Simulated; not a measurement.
Worked sum: formation energy of BeSnN2 (Pna2₁) from the elements

This concerns the formation energy of BeSnN2 (Pna2₁) from the elements. Reaction: Sn (white tin) + Be (hcp) + N2 (gas) → BeSnN2 (Pna2₁). The sign is products less reactants. The value is per atom of the solid.

BeSnN2 (Pna2₁), 16 atoms in the cell; this is a structure built by hand that this text hasn't matched to a measured one. Conventional cell: a = 5.5337 Å, b = 6.2809 Å, c = 5.1428 Å, α = β = γ = 90.00°.

Setting: static, neutral cells (PAW) whose structures rest at the PBE level. The program runs with its default PAW set. Other levels take these structures. The lattices are those relaxed with PBE, so at other levels the solids can be strained, which adds to the spread. A dispersion term (D3(BJ), or D4 for r2SCAN) was computed beside these levels and is taken off wherever the name lacks it. Spin-orbit coupling is left out.

Total energies of the cells in eV, at zero smearing width. They compare only within one column; the weights balance every element.

```tsv
cell	atoms	weight	r2SCAN	PBE+D3(BJ)
BeSnN2 (Pna2₁)	16	+1	-27613.63787	-27549.12704
Sn (white tin)	2	−2	-12077.02258	-12049.08740
Be (hcp)	2	−2	-186.67522	-186.23900
N2 (gas)	2	−4	-769.61785	-768.03814
```

r2SCAN: (-27613.63787) − 2 × (-12077.02258) − 2 × (-186.67522) − 4 × (-769.61785) = -7.771 eV; dividing by 16 atoms gives -0.49 eV/atom.

PBE+D3(BJ): (-27549.12704) − 2 × (-12049.08740) − 2 × (-186.23900) − 4 × (-768.03814) = -6.322 eV; dividing by 16 atoms gives -0.40 eV/atom.

What follows from the r2SCAN value: A formula unit of BeSnN2 has 4 atoms, so it forms with -0.4857 × 4 = -1.943 eV, or -187.5 kJ/mol at 96.485 kJ/mol per eV.
